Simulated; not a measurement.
Terminations of the (111) surface of fcc Pd, measured from the surface 'clean 1x1'. Atoms come from or go to: Ag: fcc Ag, Cl: ½ Cl2(g), Nb: bcc Nb, Os: hcp Os, Pd: fcc Pd, Ru: hcp Ru, Sc: hcp Sc, Ti: hcp Ti, W: bcc W, Zn: hcp Zn. ΔE is the energy of forming the row's surface from that one (negative: more stable at these reservoirs); the vacuum level's shift is aligned on the shared bottom. No zero-point or thermal terms. These are constructed structures in small cells; real faces may alloy, dewet or reconstruct in larger ones, and not all known structures of the face are among them. Slabs of about 11 Å, not counting added layers, Fermi-Dirac smearing of 0.1 eV. Bottom of the slabs: a bare face, its two planes held. Relaxed from the named starts with such symmetry as they have, on meshes of like density; energies extrapolated to zero smearing; no spin-orbit coupling, no U. Spin-polarised runs, if any, are marked in brackets, and their order is one that fits the cell; the others ran without spin. A dash marks a value that is undefined for that row (no clear gap, or no work function of a gapped slab) or was not read reliably on its mesh.

Method: PBE (plane waves to 420 eV, PAW).

```
surface                                                                              atoms added per 1x1  ΔE per 1x1 (eV)  shift of the vacuum level (eV)  work function (eV)
-----------------------------------------------------------------------------------  -------------------  ---------------  ------------------------------  ------------------
a pseudomorphic layer of Ti in the host's stacking                                                 +1 Ti            -0.16                           -0.82                4.40
one row in 4 of the top plane missing                                                           -0.25 Pd              ___                           -0.28                4.94
a layer of Ru in place of the third plane                                                   -1 Pd, +1 Ru             0.28                           -0.07                5.17
a pseudomorphic layer of Zn in the other hollow                                                    +1 Zn            -0.70                           -0.85                4.36
a layer of Nb in place of the third plane                                                   +1 Nb, -1 Pd              ___                            0.13                5.37
a pseudomorphic layer of Os in the host's stacking                                                 +1 Os              ___                            0.34                5.56
(√3x√3)R30° layer of Cl, one a cell, on the site that continues the host's stacking            +0.333 Cl            -0.53                            0.35                5.56
a layer of Sc in place of the second plane                                                  -1 Pd, +1 Sc              ___                           -0.79                4.43
a pseudomorphic layer of W in the host's stacking                                                   +1 W             0.73                            0.27                5.49
top plane shifted to the other hollow                                                               none             0.02                            0.04                5.25
a layer of Ag in place of the third plane                                                   +1 Ag, -1 Pd              ___                            0.02                5.27
a pseudomorphic layer of Sc in the other hollow                                                    +1 Sc            -0.11                           -1.14                4.08
```

### Question
Some entries are withheld; supply them.

### Answer

- one row in 4 of the top plane missing, ΔE per 1x1 (eV): 0.16
- a layer of Nb in place of the third plane, ΔE per 1x1 (eV): -0.71
- a pseudomorphic layer of Os in the host's stacking, ΔE per 1x1 (eV): 1.09
- a layer of Sc in place of the second plane, ΔE per 1x1 (eV): -1.19
- a layer of Ag in place of the third plane, ΔE per 1x1 (eV): -0.04
